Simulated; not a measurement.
For ZrGe2 (Cmcm, No. 63, 6 atoms in the cell; start mp-2430), LDA (plane waves, PAW) gives:

```
Quantity                             Result
---------------------------  --------------
equilibrium volume per atom   17.35 Å³/atom
enthalpy of formation        -0.713 eV/atom
```

Problem. What does PBE-D4 (PAW) give for the same quantities?

Solution. 
- equilibrium volume per atom: 18.00 Å³/atom (goes up by 3.7 %)
- formation enthalpy: -0.673 eV/atom (moves by +0.040 eV/atom)

Changes are worked out from the printed values.

Unless a cell is named, each level is at its own relaxed cell (LDA 17.35, PBE-D4 18.00 Å³/atom).

Caveats: the relaxation could not lower the start's symmetry, so the cell can be a saddle point above a distorted one (LDA, PBE-D4). The program's density-functional and Hartree–Fock values are scalar-relativistic unless marked +SOC, with PAW data made under PBE.

A start named mp-… is a Materials Project structure, which need not be a measured phase.
